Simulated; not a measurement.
The parent structure is CrSe in the zinc blende structure (space group F-43m, No. 216; ferromagnetic; a hypothetical phase, not in the database extracts checked).

```
CrSe
1.0
    0.00000     2.85708     2.85708
    2.85708     0.00000     2.85708
    2.85708     2.85708     0.00000
Se Cr
1 1
Direct
  0.75000   0.75000   0.75000
  0.00000   0.00000   0.00000
```

Computed with PBEsol, PAW, 420 eV (no SOC).

One change was made to it. Results:

```csv
quantity,base,after
density,4.66 g/cm³,4.48 g/cm³
shortest interatomic distance,2.474 Å,2.782 Å
```

**Question.** Which change produced these results?
(A) Cr → Re
(B) Cr → Mo
(C) Se → Ge
(D) Se → I

**Answer.** D, Se → I. For comparison, the density in the other runs: Se → Ge gives 4.98 g/cm³; Cr → Mo gives 6.69 g/cm³; Cr → Re gives 10.68 g/cm³.

The magnetic state is the one reached from the starting moments; the real material's order can differ, and small cells can't hold many antiferromagnetic ones. Stability against distortions was not tested. As relaxed here, CrI, CrGe, MoSe and ReSe are hypothetical phases, not in the database extracts checked. Spin-polarised in the final run: CrI, base and CrGe; the other runs are not. An odd electron count without spin: ReSe. MoSe and ReSe have a high density of states at the Fermi level and may be magnetic at this level.
